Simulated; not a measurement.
N interstitial in CuAl2 (I4/mcm)

Calculation: PBE, PAW (plane waves to 420 eV). Set-up: 48-site cell; 4×4×4 shifted k-points; start: void with 4Al nearest, no. 1; no Hubbard U; not converged in cell size; the relaxation kept the symmetry of the starting site; relaxed from one start, so a lower configuration may exist; flagged in the runs: a host that isn't quite at rest in this cell.

Neighbours after relaxation, in Å: of the N atom: Al 1.91, Al 1.91, Al 1.91, Al 1.91.

Formation energies E_f are those of the neutral cell. Chemical conditions: Al-rich (Δμ(N) = -2.74 eV, bounded by wurtzite AlN; only phases computed here count, gases as isolated molecules at 0 K); Cu-rich (Δμ(N) = -2.69 eV, bounded by AlCu (P-1), wurtzite AlN; only phases computed here count, gases as isolated molecules at 0 K). Reference phases: N: N2 molecule in a box.

The name describes the start; the neighbours show where the added atom ended.

| charge | moment (μB) | largest move off a lattice site (Å) | E_f, Al-rich (eV) | E_f, Cu-rich (eV) |
|---|---|---|---|---|
| 0 | not spin-polarised | 0.15 | 1.77 | 1.73 |

Flagged in the runs: a host that isn't quite at rest in this cell.
